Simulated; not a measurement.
```yaml
crystal:
  lattice:
    - [-6.25567, 6.27432, 6.25863]
    - [6.25424, -6.27289, 6.25578]
    - [6.25475, 6.27197, -6.25720]
  atoms:
    - { symbol: Sn, position: [0.99387, 0.23838, 0.74361] }
    - { symbol: Pb, position: [0.98784, 0.49323, 0.49442] }
    - { symbol: Pb, position: [0.00001, 0.75748, 0.25711] }
    - { symbol: Pb, position: [0.24338, 0.00053, 0.75545] }
    - { symbol: Sn, position: [0.00507, 0.00516, 0.00049] }
    - { symbol: Sn, position: [0.23616, 0.23667, 0.48581] }
    - { symbol: Sn, position: [0.24936, 0.49178, 0.24312] }
    - { symbol: Sn, position: [0.50862, 0.76607, 0.75758] }
    - { symbol: Pb, position: [0.25746, 0.76306, 0.00723] }
    - { symbol: Sn, position: [0.50681, 0.00073, 0.49464] }
    - { symbol: Sn, position: [0.49963, 0.24564, 0.24678] }
    - { symbol: Sn, position: [0.75703, 0.49949, 0.74127] }
    - { symbol: Pb, position: [0.49964, 0.50004, 0.01475] }
    - { symbol: Sn, position: [0.75408, 0.75564, 0.50111] }
    - { symbol: Sn, position: [0.74975, 0.00412, 0.25544] }
    - { symbol: Pb, position: [0.74967, 0.24327, 0.00543] }
    - { symbol: Se, position: [0.50481, 0.75442, 0.25670] }
    - { symbol: Se, position: [0.50371, 0.00052, 0.00385] }
    - { symbol: Te, position: [0.50031, 0.25008, 0.74414] }
    - { symbol: Se, position: [0.74626, 0.49956, 0.25417] }
    - { symbol: Te, position: [0.50021, 0.49995, 0.49982] }
    - { symbol: Te, position: [0.75011, 0.75241, 0.99709] }
    - { symbol: Se, position: [0.75065, 0.99721, 0.74688] }
    - { symbol: Se, position: [0.00256, 0.24586, 0.24867] }
    - { symbol: Se, position: [0.74683, 0.24636, 0.49847] }
    - { symbol: Te, position: [0.00025, 0.49701, 0.99664] }
    - { symbol: Se, position: [0.99410, 0.75082, 0.74951] }
    - { symbol: Se, position: [0.25313, 0.00635, 0.25158] }
    - { symbol: Se, position: [0.99591, 0.00269, 0.49926] }
    - { symbol: Se, position: [0.24670, 0.24874, 0.00304] }
    - { symbol: Te, position: [0.25027, 0.49690, 0.74674] }
    - { symbol: Te, position: [0.25579, 0.74980, 0.49919] }
```

The mixing enthalpy is taken against the end members in the rock salt type (which need not be the stable form of SnSe), relaxed in the same cell and mesh, weighted by the products of the site fractions, with SnSe and SnTe held in the symmetric form, which may not be a minimum.

All values below come from PBE (plane waves to 420 eV, PAW). Spin–orbit coupling is left out; with elements this heavy it can move edges by tenths of an eV. Its k-point mesh 3×3×3, Fermi–Dirac width 0.01 eV.

**Question.** Give the composition and order of this alloy cell, and its volume, bond lengths, mixing enthalpy and gap.

**Answer.** A 32-atom cell of (Pb,Sn)(Se,Te) started in the rock salt structure, site fractions Pb 0.375, Sn 0.625, Se 0.625, Te 0.375, short-range order -0.02 among the nearest mixed sites of the first mixed sublattice (0 is random, a negative value favours unlike neighbours), space group P1 at the end.
```
Property                                                                                               Result
----------------------------------------------------------  -------------------------------------------------
volume per atom                                                                                      30.69 Å³
Se–Sn bonds (within 1.22 times the sum of covalent radii)        3.079 Å on average, from 3.005 to 3.160 (38)
Sn–Te bonds (within 1.22 times the sum of covalent radii)        3.172 Å on average, from 3.105 to 3.236 (22)
Pb–Se bonds (within 1.22 times the sum of covalent radii)        3.120 Å on average, from 3.048 to 3.194 (22)
Pb–Te bonds (within 1.22 times the sum of covalent radii)        3.231 Å on average, from 3.169 to 3.265 (14)
mixing enthalpy per site of the first mixed sublattice                                                 35 meV
departure of the mean lattice parameter from Vegard's line  under 0.15 %, inside the noise of the relaxations
PBE gap over the mesh and listed points off it                                                        0.14 eV
```
